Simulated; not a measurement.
The parent structure is CuI in the zinc blende structure (space group F-43m, No. 216; a = 6.0789 Å). Axes: x, y, z lie along the cube axes.

The values are results of PBE, without spin-orbit coupling, not measurements.

Strains are applied to the cell and any free atomic positions relax.

One change was made to it. Results:

```tsv
quantity	base	after
band gap	1.10 eV	1.07 eV
shortest interatomic distance	2.632 Å	2.628 Å
gap character	direct at Γ	direct at Γ
```

**Question.** Name the change that was made.
A) isotropic strain +5.68 %
B) isotropic strain +2.42 %
C) isotropic strain +1.09 %
D) tensor shear ε_xy = +1.86 %
E) strain tensor (xx, yy, zz, yz, xz, xy) = (+1.18, +1.06, +2.28, −1.41, −0.51, −0.81) %

**Answer.** D, tensor shear ε_xy = +1.86 %. For comparison, the band gap in the other runs: strain tensor (xx, yy, zz, yz, xz, xy) = (+1.18, +1.06, +2.28, −1.41, −0.51, −0.81) % gives 0.97 eV; isotropic strain +2.42 % gives 0.93 eV; isotropic strain +1.09 % gives 1.02 eV; isotropic strain +5.68 % gives 0.75 eV.

Spin-orbit coupling, missing from the scalar runs, can matter with I. No phonon test of stability was made. The final runs are not spin-polarised. Labels are those of the standard path for the cell's own space group.
